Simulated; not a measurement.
ZnCu₂SnS₄ (space group I-4, No. 82)

```
ZnCu2SnS4
1.0
   -2.73416     2.73416     5.46742
    2.73416    -2.73416     5.46742
    2.73416     2.73416    -5.46742
Cu Zn Sn S
2 1 1 4
Direct
  0.00000   0.00000   0.00000
  0.75000   0.25000   0.50000
  0.25000   0.75000   0.50000
  0.50000   0.50000   0.00000
  0.63688   0.62894   0.52462
  0.10432   0.11226   0.47538
  0.37106   0.89568   0.00794
  0.88774   0.36312   0.99206
```

All numbers come from an electronic-structure code, PBE, PAW, cutoff 420 eV, no SOC. k-mesh 9×9×9 (Γ-centred); smearing 0.05 eV (Fermi–Dirac).

- Volume per atom: 20.44 Å³
- Density: 4.46 g/cm³
- Band gap: 0.05 eV (direct, at Γ)
- Lowest conduction-band minima above the VBM: Γ 0.05 eV; X (0, 0, 1/2) 0.47 eV
- Total energy: -3275.694 eV/atom (σ→0; compares only within this code and set-up)

Stability against distortions was not tested. The final runs are not spin-polarised. The gap is only about as wide as the smearing. PBE typically underestimates the gaps of semiconductors, so the small gap of ZnCu2SnS4 can change with the level of theory.
